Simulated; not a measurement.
Take HfO₂ in the fluorite structure (space group Fm-3m, No. 225; a = 5.098 Å) as the base. Axes: x, y, z lie along the cube axes.

(Cell as relaxed with PBE.)

Levels (PAW, earlier PAW set): PBE (420 eV, no SOC); r2SCAN (500 eV, without spin-orbit coupling).

Each level relaxes its own structure.

```csv
base,PBE,r2SCAN
volume per atom,11.04 Å³,10.79 Å³
lattice parameter a,5.098 Å,5.059 Å
band gap,3.75 eV,4.30 eV
```

Modification: uniaxial strain ε_xx = −4.68 %, all other strain components held at zero; the atoms relax in the strained cell.

| quantity | PBE | r2SCAN |
|---|---|---|
| shortest interatomic distance | 2.174 Å | 2.157 Å |
| smallest direct gap | 3.46 eV | 4.00 eV |
| electron mass | 1.6 mₑ along x, 0.52 mₑ across (at Γ) | 1.6 mₑ along x, 0.54 mₑ across (at Γ) |
| pressure (mean of the normal stresses, compression positive) | 131.5 kbar | 144.6 kbar |
| hole mass | 0.29 mₑ along k, 2.6 mₑ across (at X) | 0.28 mₑ along k, 2.5 mₑ across (at X) |

PBE's shortest interatomic distance lies 0.017 Å above r2SCAN's (0.8 %); PBE's smallest direct gap lies 0.54 eV below r2SCAN's; PBE's pressure lies 13.1 kbar below r2SCAN's. Neither level is exact; r2SCAN is the comparison here, not a measurement.

With Hf present, leaving out spin-orbit coupling can change the band edges. Masses are band curvatures over ±0.01 Å⁻¹ around the edge. Along k means along the line from Γ to the band edge. Stability against distortions was not tested. This is not the structure that HfO2 has at room temperature and ambient pressure.
